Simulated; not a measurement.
## Antifluorite K2S

The numbers are results of r²SCAN-D4 (plane waves, PAW), not measurements.

Run with plane-wave cutoff 560 eV, 8×8×8 k mesh, Fermi–Dirac smearing 0.01 eV, scalar-relativistic PAW data made under PBE.

Cell (relaxed at this level):

```
CELL_PARAMETERS angstrom
      0.00000     3.69109     3.69109
      3.69109     0.00000     3.69109
      3.69109     3.69109     0.00000
ATOMIC_POSITIONS crystal
  K  0.25000 0.25000 0.25000
  K  0.75000 0.75000 0.75000
  S  0.00000 0.00000 0.00000
```

For antifluorite K2S, the band gap is 2.78 eV (indirect) and the smallest direct gap on the k points sampled is 2.98 eV.

Computed values are for the static lattice.

The result took around 100 core-seconds (rough).
